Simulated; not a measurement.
The parent structure is AlAs in the zinc blende structure (space group F-43m, No. 216; a = 5.674 Å). Axes: x, y, z lie along the cube axes.

Method: PBEsol/PAW, no spin-orbit coupling, earlier PAW set.

For the base:

The valence-band top at Γ comes out as 0.00, 0.00, 0.00 eV and the band gap is 1.34 eV.

One thing is altered: biaxial strain −4.64 %, plane normal [111], relaxed out of plane (Cartesian); in-plane vectors clamped, the third vector and the atoms free.

Task: What happens to the valence-band top at Γ?

Result: The valence-band top at Γ (three highest levels, from the VBM) becomes 0.00, 0.00, -0.79 eV (base: 0.00, 0.00, 0.00 eV).

Task: How does this affect the energy relative to the base?

Result: The energy increases by 53 meV/atom.

Task: What does the calculation give for the band gap after the change?

Result: The band gap shrinks by 0.535 eV, from 1.34 eV to 0.81 eV.

Task: Estimate the effect on the out-of-plane strain.

Result: The out-of-plane strain comes out as +2.67 %.

Task: Estimate the effect on the in-plane stress.

Result: The mean in-plane stress (compression positive) amounts to +8.4 GPa.

No phonon test of stability was made.
